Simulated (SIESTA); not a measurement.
Band structure of ZnPd (P4/mmm, 2 atoms in the cell).

```
CELL_PARAMETERS angstrom
      2.94282     0.00000     0.00000
      0.00000     2.94282     0.00000
      0.00000     0.00000     3.40907
ATOMIC_POSITIONS crystal
  Zn 0.50000 0.50000 0.50000
  Pd 0.00000 0.00000 0.00000
```

Method of the run: LDA PW92, numerical atomic orbitals DZP, PseudoDojo LDA standard norm-conserving potentials (rewritten from UPF to PSML) in SIESTA.

Settings: XC.functional = LDA; XC.authors = PW92; potentials = PseudoDojo LDA standard; PAO.BasisSize = DZP; PAO.EnergyShift = 0.005 Ry; MeshCutoff = 350 Ry; kgrid.MonkhorstPack = 15 15 13; OccupationFunction = MP; OccupationMPOrder = 0; ElectronicTemperature = 100 meV; MaxSCFIterations = 150; SCF.Mixer.Method = Pulay; SCF.Mixer.Weight = 0.1; SCF.Mixer.History = 8.

The starting cell comes from a database of computed structures (which also holds hypothetical and non-ambient phases and stackings), without a prior relaxation at this level. Its lattice was rescaled by a random factor within 2.5 % of one. Spin polarisation is off. Values carry the incompleteness of an atom-centred basis.

Levels in eV from the Fermi level, bands 16 to 21:
```
point     16     17     18     19     20     21
-----  -----  -----  -----  -----  -----  -----
Γ      -3.68  -1.97  -1.97  -1.63   3.86   8.99
X      -3.82  -3.68  -2.75  -2.05   0.26  11.22
M      -2.64  -2.64  -0.95  -0.19  -0.19   4.84
Z      -4.18  -2.68  -2.68  -1.69  -1.45  14.28
R      -2.32  -2.10  -1.54  -1.31  -0.67   3.30
A      -4.60  -1.60  -0.94   2.67   5.54   5.54
```

Bands cross the Fermi level along this path, so the cell is metallic at this level.

Higher empty bands are left out: an atom-centred basis made for the valence describes them poorly.
